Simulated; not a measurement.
Unnamed-code run on Cs₂InAgCl₆ (P1, 10 atoms in the cell): self-consistent single point.

Level of theory: PBE0, default PAW files made with PBE (plane waves; the unnamed code).

```xyz
10
Lattice="0.0000 5.3402 5.3402 5.3402 0.0000 5.3402 5.3402 5.3402 0.0000" Properties=species:S:1:pos:R:3 pbc="T T T"
Cs     8.0053     8.0405     8.0073
Cs     2.6983     2.6584     2.6499
In     0.0142    -0.0046     0.0149
Ag     5.3473     5.3477     5.3207
Cl     2.6104     5.3537     5.3344
Cl     8.0940     5.3709     5.3599
Cl     5.3531     2.5501     5.3324
Cl     5.3054     8.1049     5.3713
Cl     5.2799     5.3146     2.5734
Cl     5.3540     5.3256     8.0976
```

Reference input (self-consistent single point, DFT, PBE0, plane waves, default PAW files made with PBE): basis.ecutwfc = 420 eV; kpoints.mp_grid.grid = 2 2 2; kpoints.mp_grid.shift = 0.5 0.5 0.5; hamiltonian.xc = pbe0; hamiltonian.pseudopotentials = {kind: paw} (the program's default PAW files); scf.occupations.method = fixed. This run's input differs from it in these lines:

Unnamed-code input:
```diff
@@ -18,3 +18,3 @@
 basis:
-  ecutwfc: 420.0
+  ecutwfc: 295.0
 kpoints:
```

The program printed (abridged):

```
   [... inner SCF lines left out ...]
SCF 1 stopped early in 4 iterations: F = -31020.528947 eV  dr2 = 1.44e-4
Functional: x = 0.75 pbe(κ = 0.804, μ = 0.2195149727645171) + 0.25 exact, c = pbe(β = 0.06672455060314922)
Exchange kernel: α = 0.2500, full range, Wigner–Seitz truncation, v(0) = 6277.3138 eV·Å³, q-mesh 2×2×2, nearest image of the exchange supercell L = 15.10 Å, …
SCF 2 stopped early in 6 iterations: F = -31040.280788 eV  dr2 = 8.93e-6
hybrid outer 1: dexx = +4.217e-2 eV, tail = 7.70e-5 eV
Exchange kernel: α = 0.2500, full range, Wigner–Seitz truncation, v(0) = 6277.3138 eV·Å³, q-mesh 2×2×2, nearest image of the exchange supercell L = 15.10 Å, …
SCF 3 converged in 5 iterations: F = -31040.280779 eV  dr2 = 1.74e-9
hybrid outer 2: dexx = +2.023e-6 eV, tail = 4.14e-8 eV, Δε = 2.03e-3 eV (about 5.24e-5 eV left of the loop's levels), ΔF = 1.81e-3 eV/Å (tail 5.04e-4)
hybrid SCF converged: 2 outer / 11 inner (+4 warm-up), last move |dexx| = 2.02e-6 eV, tail = 4.14e-8 eV
Stability not checked (fock_operator)
Free energy (F): -31040.280779 eV
Frozen-core exchange: fock
Internal energy: -31040.280779 eV  (E = F + TS)
E sigma→0 (E₀):  -31040.280779 eV
Fermi energy:    1.880111 eV
--- Forces (eV/Å), atoms counted from 1 ---
  atom   1  Cs     0.00727187    -0.02037708     0.00394161
  atom   2  Cs    -0.02996865     0.00513465     0.02089360
  atom   3  In    -0.05122779    -0.01422740    -0.15487271
  atom   4  Ag     0.03436325    -0.02297995     0.04128639
   [... lines left out ...]
  atom  10  Cl    -0.00778645    -0.02099669     0.40749053
--- Stress (GPa, compression-positive) ---
       -1.138556      -0.070839       0.041567
       -0.070839      -0.950748       0.000612
        0.041567       0.000612      -1.030914
  P = ⅓ Tr σ = -1.0401 GPa (-10.401 kbar)
  The stress holds the Pulay correction. Without it, at fixed plane waves, as pw.x and ABINIT print it: P = -2.5713 GPa
```

The run converged, with 15 iterations in all over 3 SCF loops. Against the reference run the free energy rises by 27.2 meV/atom, the pressure moves little (-1.06 to -1.04 GPa), the largest force moves little (0.446 to 0.436 eV/Å) and the gap on the mesh moves little (3.994 to 4.004 eV).

The starting cell comes from a database of computed structures (which also holds hypothetical and non-ambient phases and stackings), without a prior relaxation at this level. Its atoms were displaced at random from the sites of space group no. 225. The unnamed code's pressure includes its estimate of the finite-basis (Pulay) stress. Without the estimate this run gives -2.57 GPa. The cutoff lies below the one recommended for these files. The shifted mesh does not hold Γ, so a gap read on it misses any band edge there.

Cost on one core of a shared machine: roughly 2 min.
